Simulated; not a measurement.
# A computed series for SiO2: response to strain

Base system: SiO2 (space group P3_221, No. 154).

```
SiO2
1.0
    5.02211     0.00000     0.00000
   -2.51105     4.34927     0.00000
    0.00000     0.00000     5.51028
Si O
3 6
Cartesian
  1.19708   2.07341   0.00000
  2.62794   0.00000   3.67352
 -1.31397   2.27586   1.83676
  1.68219   0.69218   4.80377
  3.58157   1.11073   2.96701
 -0.24165   1.80291   0.70651
  1.07051   3.23855   4.38003
 -0.82887   3.65709   2.54327
  2.26941   2.54637   1.13025
```

Cartesian axes are those of the cell as printed.

Strains are applied to the cell and any free atomic positions relax.

All numbers come from plane-wave PAW DFT at the PBE level (unnamed code 420 eV), no spin-orbit coupling.

Candidates:
(a) uniaxial strain ε_zz = −2.25 %
(b) uniaxial strain ε_zz = −3.00 %
(c) uniaxial strain ε_zz = −1.50 %
(d) uniaxial strain ε_zz = −0.75 %

Notes on the quantities. energy relative to the base: free energy F.

Q: Order them by energy relative to the base, highest first.

A: (b) uniaxial strain ε_zz = −3.00 % (+3.5 meV/atom), (a) uniaxial strain ε_zz = −2.25 % (+2.0 meV/atom), (c) uniaxial strain ε_zz = −1.50 % (+0.8 meV/atom), (d) uniaxial strain ε_zz = −0.75 % (+0.2 meV/atom)

No phonon test of stability was made.
